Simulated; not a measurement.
Step 5 of a relaxation of a melt-quenched model of amorphous Si30N36C3. It is a model cell: composition and starting density were chosen by hand, and all elements were melted together.

```
CELL_PARAMETERS angstrom
      9.23375     0.03505     0.09350
      0.03505     9.48739    -0.03569
      0.09350    -0.03569     8.79707
ATOMIC_POSITIONS crystal
  Si 0.91077 0.20964 0.96895
  Si 0.81151 0.75508 0.24522
  Si 0.24195 0.22044 0.61043
  Si 0.93445 0.19555 0.64553
  Si 0.76674 0.57582 0.54061
  Si 0.48785 0.83557 0.16097
  Si 0.96303 0.66538 0.72695
  Si 0.07138 0.68322 0.05605
  Si 0.37093 0.49080 0.55158
  Si 0.11318 0.92126 0.59096
  Si 0.54663 0.57899 0.31701
  Si 0.76845 0.28900 0.40744
  Si 0.63657 0.29967 0.09721
  Si 0.20005 0.28486 0.99621
  Si 0.93723 0.44976 0.19035
  Si 0.34183 0.53973 0.15804
  Si 0.73586 0.98235 0.50777
  Si 0.87895 0.96225 0.80164
  Si 0.40881 0.40343 0.85342
  Si 0.35385 0.11300 0.24462
  Si 0.66872 0.99062 0.03837
  Si 0.41634 0.81892 0.50628
  Si 0.28982 0.70388 0.78621
  Si 0.60173 0.80009 0.77424
  Si 0.04341 0.43456 0.44375
  Si 0.19265 0.81104 0.27098
  Si 0.17511 0.98750 0.99798
  Si 0.50626 0.22221 0.43646
  Si 0.92349 0.95496 0.31713
  Si 0.72980 0.41239 0.77499
  N  0.42819 0.79405 0.88486
  N  0.34481 0.13930 0.45798
  N  0.36790 0.88748 0.31368
  N  0.30379 0.43123 0.01400
  N  0.57825 0.87672 0.59080
  N  0.88437 0.30905 0.79958
  N  0.26715 0.82116 0.63312
  N  0.10091 0.10516 0.63003
  N  0.22115 0.13251 0.10997
  N  0.59330 0.38508 0.91482
  N  0.43930 0.42625 0.27403
  N  0.67016 0.86543 0.18320
  N  0.66522 0.13554 0.42379
  N  0.75938 0.62677 0.74347
  N  0.08692 0.88617 0.40584
  N  0.38134 0.55033 0.73793
  N  0.10321 0.85536 0.10514
  N  0.99646 0.05269 0.92133
  N  0.76602 0.37318 0.22778
  N  0.47806 0.99758 0.05410
  N  0.90506 0.62153 0.11967
  N  0.71256 0.64305 0.37094
  N  0.48574 0.65458 0.15039
  N  0.18906 0.63097 0.20887
  N  0.02198 0.32928 0.05985
  N  0.97357 0.84197 0.69490
  N  0.28741 0.26445 0.80244
  N  0.51300 0.36464 0.56123
  N  0.74260 0.15598 0.03959
  N  0.80579 0.07079 0.66821
  N  0.93857 0.28618 0.47717
  N  0.95842 0.56819 0.55604
  N  0.42478 0.63992 0.45696
  N  0.72411 0.89134 0.88125
  N  0.21059 0.39356 0.52580
  N  0.11070 0.65512 0.86219
  C  0.48199 0.27936 0.23315
  C  0.67058 0.40255 0.56901
  C  0.36735 0.91583 0.96955
```

Method: PBE, scalar-relativistic without spin-orbit coupling (plane waves to 420 eV, PAW). Sampling: the zone centre alone; Fermi-Dirac width 0.02 eV; no spin polarisation.

What forces act on the atoms?


```tsv
atom	Fx	Fy	Fz
Si1	-0.01	0.12	-0.03
Si2	-0.13	-0.21	-0.01
Si3	-0.10	0.12	-0.17
Si4	0.12	0.11	-0.10
Si5	-0.01	0.05	-0.11
Si6	-0.71	-0.27	-0.24
Si7	-0.06	0.02	-0.06
Si8	0.07	-0.05	-0.02
Si9	0.08	-0.10	-0.05
Si10	-0.03	-0.06	0.10
Si11	0.17	0.07	-0.06
Si12	-0.05	0.08	0.04
Si13	0.15	0.06	-0.06
Si14	-0.10	0.04	0.02
Si15	0.04	-0.09	0.11
Si16	-0.13	-0.14	-0.04
Si17	-0.04	0.29	0.09
Si18	-0.02	-0.13	-0.16
Si19	0.03	0.10	-0.17
Si20	0.03	0.17	-0.33
Si21	0.21	-0.21	0.13
Si22	0.07	-0.08	-0.14
Si23	-0.11	-0.05	-0.01
Si24	0.12	0.00	0.05
Si25	0.08	0.10	0.07
Si26	0.25	-0.08	-0.15
Si27	-0.62	0.14	-0.07
Si28	-0.19	0.00	0.05
Si29	0.02	-0.15	0.27
Si30	0.01	-0.05	0.01
N31	0.16	0.11	-0.56
N32	0.07	0.02	0.08
N33	0.03	0.06	0.15
N34	0.06	-0.08	0.07
N35	-0.14	-0.24	0.23
N36	-0.11	0.15	0.05
N37	0.10	0.07	-0.09
N38	0.00	-0.07	-0.01
N39	0.15	-0.02	0.23
N40	0.03	-0.05	-0.03
N41	-0.17	-0.03	0.25
N42	0.05	0.00	-0.23
N43	0.20	-0.16	-0.09
N44	-0.16	0.11	0.16
N45	-0.18	0.16	-0.11
N46	-0.07	0.09	0.21
N47	0.02	-0.01	-0.01
N48	0.24	-0.07	-0.01
N49	-0.15	-0.06	0.00
N50	-0.26	0.56	-0.22
N51	-0.15	0.19	-0.06
N52	0.09	0.00	0.04
N53	0.25	0.05	-0.07
N54	0.08	0.22	-0.07
N55	0.00	0.01	-0.02
N56	0.09	0.01	0.02
N57	0.22	-0.06	0.03
N58	0.00	0.05	0.13
N59	-0.20	0.00	-0.03
N60	-0.08	-0.23	-0.11
N61	-0.14	-0.16	-0.06
N62	0.02	-0.01	0.13
N63	0.00	0.14	0.11
N64	-0.13	0.11	0.21
N65	0.05	-0.07	0.03
N66	0.06	-0.04	-0.07
C67	0.09	-0.08	0.08
C68	-0.03	-0.12	-0.12
C69	0.72	-0.36	0.80
```
(forces in eV/Å)
